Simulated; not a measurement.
Start of a relaxation of Ba(Zr,Ti)S3 alloy cell Ba2TiZrS6 (GdFeO3-type perovskite start), prepared with a machine-learned potential:

```xyz
20
Lattice="0.0024 0.0000 6.9228 7.0111 0.0000 0.0024 0.0000 9.8811 0.0000" Properties=species:S:1:pos:R:3 pbc="T T T"
Ba     0.3588     2.4703     0.1064
Ba     6.6546     7.4108     6.8188
Ba     3.2279     7.4108     3.5581
Ba     3.7855     2.4703     3.3672
Zr     0.0012     0.0000     3.4614
Ti     3.5055     0.0000     0.0012
Ti     3.5055     4.9405     0.0012
Zr     0.0012     4.9405     3.4614
S      6.9640     2.4703     3.9042
S      0.0495     7.4108     3.0210
S      3.5394     7.4108     0.3982
S      3.4740     2.4703     6.5271
S      1.5447     9.5745     5.4966
S      5.4688     0.3066     1.4286
S      2.0532     0.2924     1.9470
S      4.9603     9.5887     4.9783
S      4.9603     5.2329     4.9783
S      2.0532     4.6482     1.9470
S      5.4688     4.6339     1.4286
S      1.5447     5.2472     5.4966
```

Level of theory: PBE (plane waves to 420 eV, PAW). Scalar-relativistic, without spin–orbit coupling; the runs are not spin-polarised. Its k-point mesh 3×3×2, Fermi–Dirac width 0.01 eV.

Held fixed: nothing of the cell; free forces relaxed under 0.03 eV/Å.

**Question.** What does it relax into, and how much energy is released?

**Answer.** The energy falls by 0.027 eV, and the end has space group P2_1/m, which the start had and the run cannot lower.

```xyz
20
Lattice="0.0037 0.0000 6.9313 6.9770 0.0000 0.0038 0.0000 9.9027 0.0000" Properties=species:S:1:pos:R:3 pbc="T T T"
Ba     0.3111     2.4757     0.0655
Ba     6.6695     7.4270     6.8695
Ba     3.2359     7.4270     3.5214
Ba     3.7447     2.4757     3.4136
Zr     0.0018     0.0000     3.4656
Ti     3.4885     0.0000     0.0019
Ti     3.4885     4.9513     0.0019
Zr     0.0018     4.9513     3.4656
S      6.9725     2.4757     3.8632
S      0.0082     7.4270     3.0718
S      3.5066     7.4270     0.3820
S      3.4741     2.4757     6.5530
S      1.5519     9.6154     5.4716
S      5.4287     0.2873     1.4634
S      2.0253     0.2741     1.9205
S      4.9553     9.6286     5.0146
S      4.9553     5.2254     5.0146
S      2.0253     4.6773     1.9205
S      5.4287     4.6640     1.4634
S      1.5519     5.2387     5.4716
```
